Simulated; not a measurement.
CsPbBr₃ under load (the five-atom cubic perovskite cell, strained to space group R-3m, not the orthorhombic room-temperature phase), PBEsol with spin-orbit coupling, rigid bands run with an electronic-structure code. Condition of this run: uniaxial stress along [111] of -2 GPa (compression positive) (the target of the relaxation). Band gap 0.43 eV, N_c = 9.21e17 cm⁻³ and N_v = 1.03e18 cm⁻³ at 300 K, conductivity masses of 0.124 mₑ (electrons) and 0.129 mₑ (holes). Take k_BT = 0.02585 eV.

What built-in voltage has an abrupt junction with N_A = 1e17 and N_D = 1e17 cm⁻³, all dopants ionised?

V_bi = E_g/e − (k_BT/e) ln(N_c N_v/(N_A N_D)) = 0.43 − 0.02585 × 4.55 = 0.31 V, for the computed gap.

A film of it is 8 nm thick. Estimate the confinement energies in an infinite well.

ħ²π²/(2m t²) = 0.376 eV·nm²/(m/mₑ × t²) gives 47.4 meV for electrons and 45.5 meV for holes, so the gap would widen to about 0.52 eV. Finite barriers and nonparabolic bands lower this, and with several valleys or bands the heaviest mass along the normal sets the lowest level, not this average.

Find the intrinsic carrier density and the intrinsic Fermi level.

n_i = √(N_c N_v) exp(−E_g/2k_BT) = 9.74e17 × exp(−8.32) = 2.4e14 cm⁻³. The level lies (k_BT/2) ln(N_v/N_c) = 1 meV from mid-gap (positive towards the conduction band). Each 0.1 eV added to the gap lowers n_i by a factor of 6.9.

PBEsol with spin-orbit coupling puts the gap of CsPbBr₃ far below the measured one, so the real material has a far lower n_i and a higher V_bi. Rigid bands with the computed gap; masses take one relaxation time for all states.
